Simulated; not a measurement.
Starting structure for Te on a O site (surface) in a 2x2 cell of the 1x1 (10-10) surface of wurtzite ZnO (cut with top plane O + Zn).

Host crystal: wurtzite ZnO, with a band gap (PBE, scalar-relativistic without spin-orbit coupling).

```xyz
64
Lattice="6.5590 0.0000 0.0000 0.0000 10.5876 0.0000 0.0000 0.0000 28.5000" Properties=species:S:1:pos:R:3 pbc="T T T"
O      1.6397     1.9980     9.5337
O      1.6397     7.2918     9.5337
O      4.9192     1.9980     9.5337
O      4.9192     7.2918     9.5337
Zn     1.6397     5.4592     9.8703
Zn     1.6397    10.7530     9.8703
Zn     4.9192     5.4592     9.8703
Zn     4.9192    10.7530     9.8703
O      0.0000     4.6170    10.4747
O      0.0000     9.9108    10.4747
O      3.2795     4.6170    10.4747
O      3.2795     9.9108    10.4747
Zn     0.0000     2.6193    10.3425
Zn     0.0000     7.9131    10.3425
Zn     3.2795     2.6193    10.3425
Zn     3.2795     7.9131    10.3425
O      0.0000     1.9680    12.3364
O      0.0000     7.2618    12.3364
O      3.2795     1.9680    12.3364
O      3.2795     7.2618    12.3364
Zn     0.0000     5.2726    12.4339
Zn     0.0000    10.5664    12.4339
Zn     3.2795     5.2726    12.4339
Zn     3.2795    10.5664    12.4339
O      1.6397     4.6064    13.3227
O      1.6397     9.9002    13.3227
O      4.9192     4.6064    13.3227
O      4.9192     9.9002    13.3227
Zn     1.6397     2.5965    13.2567
Zn     1.6397     7.8903    13.2567
Zn     4.9192     2.5965    13.2567
Zn     4.9192     7.8903    13.2567
O      1.6397     1.9595    15.1773
O      1.6397     7.2533    15.1773
O      4.9192     1.9595    15.1773
O      4.9192     7.2533    15.1773
Zn     1.6397     5.2434    15.2433
Zn     1.6397    10.5372    15.2433
Zn     4.9192     5.2434    15.2433
Zn     4.9192    10.5372    15.2433
O      0.0000     4.6149    16.1636
O      0.0000     9.9087    16.1636
O      3.2795     4.6149    16.1636
O      3.2795     9.9087    16.1636
Zn     0.0000     2.6257    16.0661
Zn     0.0000     7.9195    16.0661
Zn     3.2795     2.6257    16.0661
Zn     3.2795     7.9195    16.0661
O      0.0000     1.9701    18.0253
O      0.0000     7.2639    18.0253
O      3.2795     1.9701    18.0253
O      3.2795     7.2639    18.0253
Zn     0.0000     5.2662    18.1575
Zn     0.0000    10.5600    18.1575
Zn     3.2795     5.2662    18.1575
Zn     3.2795    10.5600    18.1575
Te     1.6397     4.6449    18.9663
O      1.6397     9.9387    18.9663
O      4.9192     4.6449    18.9663
O      4.9192     9.9387    18.9663
Zn     1.6397     2.8123    18.6297
Zn     1.6397     8.1061    18.6297
Zn     4.9192     2.8123    18.6297
Zn     4.9192     8.1061    18.6297
```

The numbers are results of PBE (plane waves to 420 eV, PAW), not measurements.

Set-up: 64 atoms, 9.4 Å thick at the start (thin: gaps and levels are the slab's own); mesh 3x2x1; 0.01 eV smearing; dipole correction on; 12 atoms held, the rest relaxed; held to the start's symmetry, so lower structures may exist; no spin, no spin-orbit, no U. Held atoms (counted from 1): 1, 2, 3, 4, 5, 6, 7, 8, 13, 14, 15, 16.

Question: Which atoms move most when this structure relaxes, how far, and what energy is gained?

Answer: the energy falls by 11.48 eV. Moves over a fifth of the largest (Å, atoms counted from 1):

```
atom    Δx     Δy    Δz
----  ----  -----  ----
Te57  0.00   0.13  1.23
Zn61  0.00  -0.17  0.23
```

Path of the relaxation:

```tsv
step	E − E_final (eV)
1	11.479
2	4.263
3	2.076
4	0.988
6	0.152
7	0.020
8	0.002
9	0.000
```
